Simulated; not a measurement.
Functionals compared on the (0001) surface of hexagonal MoN (a polytype with four Mo layers per repeat, a = 2.86 Å, c = 11.40 Å, not the common short-c δ-MoN cell) in its 1x1 cell (cut with top plane Mo, bottom plane N), outermost plane spacing 1.47 Å in the ideal cut, in the program (plane waves, PAW). The structure was relaxed with PBE; the other rows are single points on it, each with its references at the same level. Cutoff 420 eV. The surface energy is the mean of two unlike faces.

Slab: 16 atoms, Mo8N8, 21.3 Å thick at the start; k 15x15x1, smearing 0.1 eV, dipole-corrected; all atoms relaxed; start symmetry kept, larger cells not searched; no spin, no spin-orbit, no U. These notes are the PBE run's.

| functional | surface energy (J/m²) | work function of the top face (eV) | rough cost of the single point |
|---|---|---|---|
| PBE | 2.77 | 4.86 | – |
| LDA | 3.47 | 5.16 | about 50 core-seconds (a rough figure) |
| PBEsol | 3.19 | 4.97 | very roughly 60 core-seconds |
| RPBE | 2.48 | 4.69 | roughly 50 core-seconds |

The program is a first-principles code.
